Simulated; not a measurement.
Formation energy of the bound charge states of C on the O site (C_O) in monoclinic ZrO2 (start: the O(1,3-fold) site; 96-site cell, 2×2×2 shifted sampling) against the Fermi level, O-rich (Δμ(O) = 0.00 eV, Δμ(C) = -4.05 eV, bounded by CO2 (Pa-3); only phases computed here count, gases as isolated molecules at 0 K). The numbers are results of PBE, PAW (plane waves to 420 eV), not measurements.

Cell and caveats: only charges from −2 to +1 were tried, so a higher positive charge may lie lower at small E_F; 96-site cell; 2×2×2 shifted k-points; charged states image-corrected; energies good to tenths of an eV; flagged in the runs: a host whose relaxation on this sampling wasn't shown to rest, a strain field that reaches the edge of the cell.

```tsv
E_F − E_VBM (eV)	q = +1	q = 0	q = −1	q = −2
0.00	10.72	13.07	15.02	17.15
0.42	11.15	13.07	14.60	16.30
0.85	11.57	13.07	14.17	15.45
1.27	12.00	13.07	13.75	14.60
1.70	12.42	13.07	13.32	13.75
2.12	12.85	13.07	12.90	12.90
2.55	13.27	13.07	12.47	12.05
2.98	13.70	13.07	12.05	11.20
3.40	14.12	13.07	11.62	10.35
```

Crossings of the lowest lines: (+1/−2) at 2.14 eV. The q = −1 line passes less than 0.1 eV above this crossing, so these energies can't settle whether −1 has a narrow stable range of its own.
